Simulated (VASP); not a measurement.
Mg2Sn: energy against strain

Mg2Sn (antifluorite, Fm-3m, 26.327 Å³/atom and stress up to 0.01 GPa in the relaxed cell, cube axes along x, y and z) under an equal strain ε along x and y, with z held. PBE in VASP (plane waves, PAW), 480 eV, 8×8×8 Γ-centred mesh, Methfessel-Paxton smearing 0.10 eV; ions are relaxed, or left where forces stay under 0.02 eV/Å, within the symmetry of each cell.

Here s stands for strain and y for E less E0.

| strain (%) | E less E0 (meV/atom) |
|---|---|
| -1.50 | 3.56 |
| -1.00 | 1.52 |
| -0.50 | 0.34 |
| 0.00 | 0.00 |
| 0.50 | 0.47 |
| 1.00 | 1.69 |
| 1.50 | 3.62 |
| 3.00 | ? |

**Question.** Fit y against s with a parabola, and predict the withheld value at s = 3.00.

**Answer.** Least squares gives y = 0.006 + 0.0464·s + 1.5938·s². Residuals (row less fit): 0.038, -0.033, -0.041, -0.006, 0.042, 0.044, -0.042; standard error 0.049 (degrees of freedom: 4). Twice the quadratic coefficient over the volume, 2 × 1.5938 meV × 10⁴ × 0.1602 / 26.327 Å³, is the elastic constants 2(C11 + C12) = 194 ± 3 GPa (± standard error of the fit, which holds the terms cut off). At the withheld row, y = 0.006 + 0.0464 × 3.0 + 1.5938 × 3.0² = 14.489 meV/atom. The calculation gives 13.59 meV/atom, 0.899 meV/atom below the prediction (6.6 % of the calculated value). The row lies outside the fitted rows, so this is an extrapolation. From the scatter of the fitted rows alone, a prediction at this place has a standard error of 0.188 meV/atom, so the miss is 4.8 times that.

A polynomial of degree 3 through the 12 other runs of the series gives 13.51 there, so most of the miss is curvature that the fit leaves out. This level leaves no gap over 0.05 eV at strain -1.50, -1.00, -0.50, 0.00, 0.50, 1.00, 1.50, 3.00 %. Rows are the converged runs of the series near zero and its far end, less any whose ions stayed unrelaxed beside relaxed ones; series whose fitted rows scatter by over a few per cent of the range, as at a crossing or softening among them, aren't shown in this form. Most that stay on the fit to the last digits aren't either.
